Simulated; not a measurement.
Start of a relaxation of rock-salt TaC (1 1 0) on zinc-blende GaSb (1 1 0) (film strained to the substrate, started from cuts of the bulks and a machine-learned relaxation; slabs Ga6Sb6 and C12Ta12, which can lie off the formulas), prepared with a machine-learned potential:

```xyz
36
Lattice="4.3930 0.0000 0.0264 4.3930 6.2126 0.0621 0.8790 2.2122 23.4279" Properties=species:S:1:pos:R:3 pbc="T T T"
Ga     7.7829     6.1650     3.4414
Ga     5.6380     3.2193     1.1648
Ga     7.7725     6.0316     7.8429
Ga     5.5771     2.9844     5.5882
Ga     7.1076     6.6338    12.9609
Ga     5.6062     2.9185    10.0570
Sb     3.4784     1.5404     1.1208
Sb     5.5855     4.6184     3.4314
Sb     3.3786     1.4390     5.6197
Sb     5.5835     4.4672     7.8066
Sb     3.4314     1.2789    10.0615
Sb     4.8126     5.1014    11.5128
C      7.1106     5.0878    14.2554
C      2.7180     1.9912    14.1418
C      4.9107     6.6377    15.8560
C      4.9091     3.4999    15.8193
C      2.7129     1.9659    17.4640
C      7.1047     5.0541    17.4929
C      4.9046     3.4988    19.0867
C      4.8978     6.5958    19.1051
C      7.0890     5.0333    20.7613
C      7.0886     8.1683    20.7681
C      4.9231     6.5801    22.3673
C      4.8263     3.4517    22.3686
Ta     2.7126     3.5126    15.6976
Ta     7.1064     6.6278    15.8947
Ta     4.9135     5.0782    14.3462
Ta     4.9141     1.9656    14.3222
Ta     7.0959     6.6062    19.1107
Ta     2.7070     3.5039    19.0632
Ta     4.9093     1.9589    17.4896
Ta     4.9085     5.0495    17.5043
Ta     2.6346     3.4850    22.2358
Ta     7.1180     6.6009    22.2270
Ta     4.8895     5.0635    20.8238
Ta     9.2861     8.1322    20.8706
```

The numbers are results of PBE (plane waves to 420 eV, PAW), not measurements. Spin–orbit coupling is left out; the runs are not spin-polarised. Its k-point mesh 9×5×1, Fermi–Dirac width 0.05 eV.

Held fixed: cell quantities a, b, gamma; free forces relaxed under 0.04 eV/Å.

Question: What does it relax into, and how much energy is released?

Answer: The energy falls by 1.616 eV, and the end has space group P1.

```xyz
36
Lattice="4.3921 -0.0007 0.0900 4.3914 6.2114 0.1814 1.2192 2.4233 23.1693" Properties=species:S:1:pos:R:3 pbc="T T T"
Ga     7.7971     5.6847     3.4851
Ga     4.2839     2.9771     0.5301
Ga     7.6331     5.6061     7.9392
Ga     5.4438     2.5673     5.4439
Ga     7.7539     7.0562    12.8848
Ga     5.3462     2.4787     9.7713
Sb     2.4017     1.4937     1.7188
Sb     5.6297     4.0386     3.1611
Sb     3.2551     0.9936     5.5671
Sb     5.4381     4.0916     7.6649
Sb     3.1525     0.9601    10.0003
Sb     5.4849     4.0549    11.8859
C      7.5720     5.5093    14.2556
C      3.1827     2.3672    14.1143
C      5.3488     7.0183    15.8559
C      5.3528     3.9170    15.7501
C      3.1227     2.3543    17.3502
C      7.5137     5.4279    17.4899
C      5.2872     3.8512    18.9955
C      5.2840     6.9848    19.0183
C      7.4408     5.4080    20.6757
C      7.4485     8.4977    20.7416
C      5.1919     6.9223    22.3338
C      5.2289     3.8400    22.1812
Ta     3.1616     3.9141    15.6375
Ta     7.5421     7.0183    15.9383
Ta     5.3894     5.5111    14.3077
Ta     5.3845     2.3705    14.2789
Ta     7.4785     6.9784    19.1296
Ta     3.0907     3.8716    18.9675
Ta     5.3191     2.3474    17.3509
Ta     5.3174     5.4333    17.3750
Ta     3.0176     3.8472    22.0278
Ta     7.4312     6.9024    22.1612
Ta     5.2402     5.3874    20.5891
Ta     9.6535     8.4952    20.8926
```
